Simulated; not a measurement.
RbAlF4 (P4/mmm, No. 123, 6 atoms in the cell; start COD 1000453) was calculated with G0W0@PBEsol (plane waves, hard PAW, contour deformation, complete-basis limit).

Settings: largest k mesh 6×6×2 (not extrapolated in the mesh).

Cell (measured lattice):

AlRbF4 has the tetragonal space group P4/mmm (No. 123), Pearson symbol tP6. Lattice parameters: a = 3.659 Å, b = 3.659 Å, c = 6.306 Å, α = 90.00°, β = 90.00°, γ = 90.00°. Rb on 1d is coordinated by 8 F at 2.945 Å and 8 F at 3.645 Å. Al on 1a is surrounded by 6 F at 1.747–1.829 Å (octahedral). F1 on 2f is surrounded by 2 Al at 1.829 Å and 4 Rb at 3.645 Å. F2 on 2g is surrounded by 1 Al at 1.747 Å and 4 Rb at 2.945 Å. (Neighbours: up to the widest gap in distance over summed covalent radii, below 1.35, at either atom; cation-cation and far metal-metal contacts left out.)

What does this level give for the band gap?


- band gap: 11.59 eV

Note: the file's cell can be that of a phase stable at another temperature; cell and atoms aren't relaxed at this level; the gap holds a correction of +0.59 eV to the complete basis.

Spin–orbit coupling is not included.

Computed values are for the static lattice.
